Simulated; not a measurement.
# (Ge)2/(AlAs)14 zinc blende (110) superlattice on GaAs (the substrate's cell is 0.1 % off cubic on its mesh, so the two in-plane strains differ)

A (110) superlattice of 2 layers of Ge and 14 of AlAs (both in the zinc blende type), in-plane lattice that of GaAs; the cell holds Ge4Al14As14; the substrate's cell, relaxed on its own mesh, departs from cubic by 0.1 %.

Levels used, each named beside its values: PBE (plane waves to 420 eV, PAW); HSE06 (plane waves to 420 eV, PAW). Geometries and values that name no level are of the first. Scalar-relativistic, without spin–orbit coupling; PBE gaps are too small against experiment. Its k-point mesh 8×6×1, Fermi–Dirac width 0.01 eV. HSE06 ran on meshes of its own (4×3×1); its edges and gaps are taken over the mesh and over extra points off it, mostly where PBE has its edges.

The period comes out as 32.44 Å and the in-plane lattice vector comes out as 4.064 Å. The strain of bulk Ge held on this lattice, in plane and along the normal is -0.24 and -0.34 %, then +0.22 %, the strain of bulk AlAs held on this lattice, in plane and along the normal comes out as +0.33 and +0.23 %, then -0.15 % and the PBE gap of the superlattice over the mesh and listed points off it is 0.92 eV. The HSE06 gap of the superlattice over the mesh and listed points off it is 1.47 eV.

```xyz
32
Lattice="4.0642 0.0000 0.0000 0.0000 5.7418 0.0000 0.0000 0.0000 32.4372" Properties=species:S:1:pos:R:3 pbc="T T T"
Ge     0.0000    -0.0918     0.0444
Ge     2.0321     1.3448    -0.0307
Ge     2.0321     2.7791     1.9987
Ge     0.0000     4.2157     2.0738
Al     0.0000    -0.0152     4.0708
As     2.0321     1.4270     4.1058
Al     2.0321     2.9004     6.1152
As     0.0000     4.3264     6.1247
Al     0.0000     0.0191     8.1447
As     2.0321     1.4502     8.1340
Al     2.0321     2.8888    10.1595
As     0.0000     4.3204    10.1650
Al     0.0000     0.0171    12.1861
As     2.0321     1.4492    12.1826
Al     2.0321     2.8877    14.2058
As     0.0000     4.3196    14.2078
Al     0.0000     0.0166    16.2297
As     2.0321     1.4486    16.2282
Al     2.0321     2.8875    18.2506
As     0.0000     4.3195    18.2521
Al     0.0000     0.0168    20.2745
As     2.0321     1.4487    20.2725
Al     2.0321     2.8880    22.2942
As     0.0000     4.3201    22.2977
Al     0.0000     0.0179    24.3208
As     2.0321     1.4495    24.3153
Al     2.0321     2.8900    26.3356
As     0.0000     4.3210    26.3463
Al     0.0000     0.0295    28.3651
As     2.0321     1.4555    28.3556
Al     2.0321     2.8557    30.4095
As     0.0000     4.2978    30.3745
```
